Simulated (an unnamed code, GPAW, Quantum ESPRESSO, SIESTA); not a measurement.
**Code comparison for ZrS (Fm-3m, 2 atoms in the cell)**

Self-consistent single point.

```yaml
crystal:
  lattice:
    - [0.00000, 2.62351, 2.62351]
    - [2.62351, 0.00000, 2.62351]
    - [2.62351, 2.62351, 0.00000]
  atoms:
    - { symbol: Zr, position: [0.00000, 0.00000, 0.00000] }
    - { symbol: S, position: [0.50000, 0.50000, 0.50000] }
```

Shared settings, as the unnamed code writes them: kpoints.mp_grid.grid = 11 11 11; scf.occupations.method = gaussian; scf.occupations.width = 0.02 Ry. Potentials and cutoffs stand in the table.

```json
[
 {"code": "GPAW", "model": "PBEsol+U, GPAW PAW datasets PBEsol (made by gpaw-setup)", "pressure (GPa)": "-5.37", "cutoff": "550 eV"},
 {"code": "Quantum ESPRESSO", "model": "PBEsol+U, PseudoDojo standard norm-conserving (PBESOL) pseudopotentials", "pressure (GPa)": "-4.93", "cutoff": "70 Ry"},
 {"code": "SIESTA", "model": "GGA PBEsol+U, numerical atomic orbitals DZP, PseudoDojo PBEsol standard norm-conserving potentials (rewritten from UPF to PSML)", "pressure (GPa)": "-3.80", "cutoff": "grid 350 Ry"},
 {"code": "unnamed code", "model": "PBEsol+U, PAW files made with PBE", "pressure (GPa)": "-5.02", "cutoff": "default"}
]
```

Hubbard term: U Zr-4d 1 eV, with ortho-atomic projectors in the unnamed code and Quantum ESPRESSO and the programs' own local projectors in GPAW and SIESTA.

On the unnamed code's run: spin polarisation is off. The U value is a test value, and with U on an open shell several self-consistent states can exist.

The spread over the programs that give each value: pressure within 1.57 GPa.

SIESTA uses small atom-centred bases, whose incompleteness enters pressures, forces and empty levels differently from a plane-wave cutoff. The unnamed code's pressure is given at a fixed set of plane waves, as the other plane-wave codes print theirs. The same U acts on different projectors in each program, which moves gaps, moments and pressures. In the pressure, SIESTA (by 1.22) lies more than 1 GPa from the median of the plane-wave programs.

The starting cell comes from a database of computed structures (which also holds hypothetical and non-ambient phases and stackings), without a prior relaxation at this level.

Left out of this page: Elk and FLEUR (not drawn, or without a comparable value).

Keys are those of the unnamed code.
